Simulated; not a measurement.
## A computed series for BaAg2GeS4: response to strain

Base system: BaAg$_{2}$GeS$_{4}$ (space group I-42m, No. 121; a = 6.846 Å, c = 8.279 Å).

Strains are applied to the cell and any free atomic positions relax.

All numbers come from PBE, no SOC.

Notes on the quantities. pressure: mean of the normal stresses, compression positive.

```json
[
 {"case": "base", "width of the top valence band": "1.29 eV", "electron mass": "0.27 mₑ along c, 0.18 mₑ across (at Γ)", "largest internal atomic displacement": "–", "pressure": "0.00 GPa", "smallest direct gap": "1.22 eV"},
 {"case": "isotropic strain +0.75 %", "width of the top valence band": "1.27 eV", "electron mass": "0.26 mₑ along c, 0.18 mₑ across (at Γ)", "largest internal atomic displacement": "0.010 Å", "pressure": "-1.04 GPa", "smallest direct gap": "1.26 eV"},
 {"case": "isotropic strain +1.50 %", "width of the top valence band": "1.25 eV", "electron mass": "0.26 mₑ along c, 0.17 mₑ across (at Γ)", "largest internal atomic displacement": "0.021 Å", "pressure": "-1.97 GPa", "smallest direct gap": "1.31 eV"},
 {"case": "isotropic strain +2.25 %", "width of the top valence band": "1.22 eV", "electron mass": "0.26 mₑ along c, 0.17 mₑ across (at Γ)", "largest internal atomic displacement": "0.032 Å", "pressure": "-2.78 GPa", "smallest direct gap": "1.35 eV"},
 {"case": "isotropic strain +3.00 %", "width of the top valence band": "1.20 eV", "electron mass": "0.25 mₑ along c, 0.17 mₑ across (at Γ)", "largest internal atomic displacement": "0.044 Å", "pressure": "-3.49 GPa", "smallest direct gap": "1.40 eV"}
]
```

Masses are band curvatures over ±0.01 Å⁻¹ around the edge. Whether these cells are dynamically stable was not tested.
